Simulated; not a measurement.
The parent structure is PtS2 in the CdI2 type structure (space group P-3m1, No. 164; a = 3.5595 Å, c = 4.3846 Å; layered).

Computed with PBEsol-D3(BJ), without spin-orbit coupling. This level pulls the layers much closer together than in real PtS2 and makes the crystal metallic, whereas the real one is a semiconductor. The responses below belong to this collapsed cell.

For the base:

- Pressure = 0.0 GPa

One thing is altered: an isotropic linear strain of +0.71 %, atoms relaxed at fixed cell.

Q: What happens to the energy relative to the base?

A: The energy grows by 2.4 meV/atom.

Q: What happens to the largest internal atomic displacement?

A: The largest internal atomic displacement amounts to 0.018 Å.

Q: Predict the new pressure.

A: The pressure (mean of the normal stresses, compression positive) goes from zero to -2.2 GPa.

Stability against distortions was not tested. All final runs are without spin polarisation.
